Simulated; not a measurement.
# GaAs: biaxial strain +1.25 %, plane normal [111], relaxed out of plane

Consider GaAs in the zinc blende structure (space group F-43m, No. 216; a = 5.659 Å). Axes: x, y, z lie along the cube axes.

Perturbation: biaxial strain +1.25 %, plane normal [111], relaxed out of plane (Cartesian); in-plane vectors clamped, the third vector and the atoms free.

Level of theory: plane-wave PAW DFT at the PBEsol level (unnamed code 420 eV), scalar-relativistic without spin-orbit coupling. Settings: 10×10×10 k-points, 0.05 eV Fermi–Dirac smearing.

The volume per atom rises by 0.44 Å³, from 22.65 Å³ to 23.09 Å³ and the space group changes from F-43m (No. 216) to R3m (No. 160). The shortest interatomic distance grows by 0.23 pm, from 245.0 pm to 245.3 pm and the energy rises by 3.4 meV/atom. The pressure (mean of the normal stresses, compression positive) goes from zero to -1.26 GPa and the band gap shrinks by 0.215 eV to 0.21 eV (taken at Γ; in the strained cell the top valence band curves upward in the plane there, so its maximum lies slightly off Γ and the true gap is somewhat smaller). The out-of-plane strain amounts to -0.55 % and the ratio −ε⊥/ε∥ amounts to 0.44.

Final structure (turned so that z lies along the plane normal):

```
GaAs
1.0
    4.05150     0.00000     0.00000
    2.02575     3.50871     0.00000
    2.02575    -1.16957     3.24921
Ga As
1 1
Direct
  0.00162   0.99919   0.99757
  0.49838   0.25081   0.75243
```

Cost of the whole job for the changed cell (relaxation, final SCF and bands): very roughly 50 core-seconds.

Stability against distortions was not tested. The zero or small gap of GaAs under biaxial strain +1.25 %, plane normal [111], relaxed out of plane can change with the level of theory.
